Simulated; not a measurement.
```yaml
crystal:
  lattice:
    - [0.00098, 0.01764, 7.15360]
    - [7.35054, -0.00768, 0.00104]
    - [-0.01077, 10.26891, 0.02502]
  atoms:
    - { symbol: Ba, position: [0.00271, 0.05312, 0.26071] }
    - { symbol: Ba, position: [0.99729, 0.94688, 0.73929] }
    - { symbol: Ba, position: [0.52496, 0.43265, 0.75916] }
    - { symbol: Ba, position: [0.47504, 0.56735, 0.24084] }
    - { symbol: Zr, position: [0.50000, 0.00000, 0.00000] }
    - { symbol: Zr, position: [0.00000, 0.50000, 0.00000] }
    - { symbol: Zr, position: [0.00000, 0.50000, 0.50000] }
    - { symbol: Zr, position: [0.50000, 0.00000, 0.50000] }
    - { symbol: S, position: [0.56408, 0.98930, 0.24988] }
    - { symbol: S, position: [0.43592, 0.01070, 0.75012] }
    - { symbol: Se, position: [0.07649, 0.50271, 0.74961] }
    - { symbol: Se, position: [0.92351, 0.49729, 0.25039] }
    - { symbol: Se, position: [0.80281, 0.19876, 0.96498] }
    - { symbol: Se, position: [0.19719, 0.80124, 0.03502] }
    - { symbol: S, position: [0.29380, 0.29234, 0.03583] }
    - { symbol: S, position: [0.70620, 0.70766, 0.96417] }
    - { symbol: Se, position: [0.70173, 0.70413, 0.53956] }
    - { symbol: Se, position: [0.29827, 0.29587, 0.46044] }
    - { symbol: S, position: [0.20781, 0.79300, 0.46551] }
    - { symbol: S, position: [0.79219, 0.20700, 0.53449] }
```

Values marked by level come from PBE (plane waves to 420 eV, PAW); PBE with spin-orbit coupling (plane waves to 420 eV, PAW); HSE06 (plane waves to 420 eV, PAW). Geometries and values that name no level are of the first. Values not marked SOC have no spin–orbit coupling; PBE gaps are too small against experiment. Its k-point mesh 3×3×2, Fermi–Dirac width 0.01 eV. HSE06 ran on meshes of its own (2×2×2); its edges and gaps are taken over the mesh and over extra points off it, mostly where PBE has its edges.

Give the composition and order of this alloy cell, and its volume, bond lengths and gap.

A 20-atom cell of BaZr(S,Se)3 started in the GdFeO3-type perovskite structure, site fractions S 0.500, Se 0.500, short-range order -0.33 in the first shell of the mixed sites (0 is random, a negative value favours unlike neighbours), space group P-1 at the end.
The volume per atom comes out as 27.00 Å³ and the Ba–Zr bonds is 4.361 Å on average, from 4.036 to 4.755 (26). The Ba–Se bonds is 3.451 Å on average, from 3.251 to 3.980 (18) and the Ba–S bonds is 3.318 Å on average, from 3.168 to 3.568 (16). The Se–Zr bonds is 2.636 Å on average, from 2.624 to 2.651 (12). The check of the structure type is not passed: over a tenth of the atoms count other neighbours than the ideal type within 1.2 times their shortest bond (scaled by covalent radii), so no mixing enthalpy is given and the PBE gap over the mesh and listed points off it is 0.86 eV. The HSE06 gap (2×2×2 mesh) is 1.56 eV and the PBE+SOC gap over the mesh and listed points off it is 0.75 eV.
